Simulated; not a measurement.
(Ga,Al)2O3: Al₃GaO₆

A 40-atom cell of (Ga,Al)2O3 started in the kappa-alumina structure, site fractions Ga 0.250, Al 0.750, short-range order 0.00 in the first shell of the mixed sites (0 is random, a negative value favours unlike neighbours), space group P1 at the end.

The numbers are results of PBE (plane waves to 420 eV, PAW), not measurements. No spin–orbit coupling; PBE gaps are too small against experiment. Its k-point mesh 5×3×3, Fermi–Dirac width 0.01 eV.

```
Item                                                                                   Value
----------------------------------------------  --------------------------------------------
volume per atom                                                                      9.56 Å³
Al–O bonds                                      1.927 Å on average, from 1.757 to 2.264 (66)
Ga–O bonds                                      1.932 Å on average, from 1.833 to 2.078 (19)
PBE gap over the mesh and listed points off it                                       3.81 eV
```

```yaml
crystal:
  lattice:
    - [4.93912, 0.00254, -0.00354]
    - [0.00435, 8.50011, -0.02044]
    - [-0.00654, -0.02199, 9.11252]
  atoms:
    - { symbol: Al, position: [0.68001, 0.15235, 0.20832] }
    - { symbol: Ga, position: [0.32070, 0.84933, 0.70167] }
    - { symbol: Al, position: [0.81889, 0.65071, 0.70620] }
    - { symbol: Ga, position: [0.18120, 0.34736, 0.20584] }
    - { symbol: Al, position: [0.68717, 0.84388, 0.01768] }
    - { symbol: Al, position: [0.31676, 0.16076, 0.51605] }
    - { symbol: Al, position: [0.81330, 0.33705, 0.52030] }
    - { symbol: Ga, position: [0.18600, 0.66114, 0.01312] }
    - { symbol: Al, position: [0.17426, 0.02885, 0.00568] }
    - { symbol: Al, position: [0.82782, 0.97345, 0.50604] }
    - { symbol: Al, position: [0.32072, 0.52717, 0.50797] }
    - { symbol: Al, position: [0.67816, 0.46583, 0.00157] }
    - { symbol: Al, position: [0.68529, 0.15175, 0.79766] }
    - { symbol: Al, position: [0.31396, 0.84901, 0.29212] }
    - { symbol: Ga, position: [0.80748, 0.65181, 0.30300] }
    - { symbol: Al, position: [0.18732, 0.34152, 0.79360] }
    - { symbol: O, position: [0.96903, 0.51186, 0.13753] }
    - { symbol: O, position: [0.01908, 0.48760, 0.64305] }
    - { symbol: O, position: [0.52778, 0.01852, 0.63923] }
    - { symbol: O, position: [0.48118, 0.99194, 0.14252] }
    - { symbol: O, position: [0.35114, 0.84637, 0.90686] }
    - { symbol: O, position: [0.65608, 0.16271, 0.40586] }
    - { symbol: O, position: [0.15354, 0.33896, 0.41212] }
    - { symbol: O, position: [0.83040, 0.66064, 0.90304] }
    - { symbol: O, position: [0.02547, 0.83613, 0.13222] }
    - { symbol: O, position: [0.97921, 0.17534, 0.63479] }
    - { symbol: O, position: [0.47574, 0.32195, 0.63669] }
    - { symbol: O, position: [0.52488, 0.68528, 0.13694] }
    - { symbol: O, position: [0.48133, 0.66075, 0.64581] }
    - { symbol: O, position: [0.53392, 0.33112, 0.14540] }
    - { symbol: O, position: [0.01615, 0.16208, 0.14636] }
    - { symbol: O, position: [0.96643, 0.82878, 0.64339] }
    - { symbol: O, position: [0.34392, 0.16754, 0.88079] }
    - { symbol: O, position: [0.64938, 0.83842, 0.38428] }
    - { symbol: O, position: [0.16805, 0.66910, 0.37971] }
    - { symbol: O, position: [0.84710, 0.32846, 0.87846] }
    - { symbol: O, position: [0.64837, 0.49302, 0.41784] }
    - { symbol: O, position: [0.35022, 0.49179, 0.91010] }
    - { symbol: O, position: [0.84532, 0.00069, 0.91040] }
    - { symbol: O, position: [0.15722, 0.99897, 0.41421] }
```
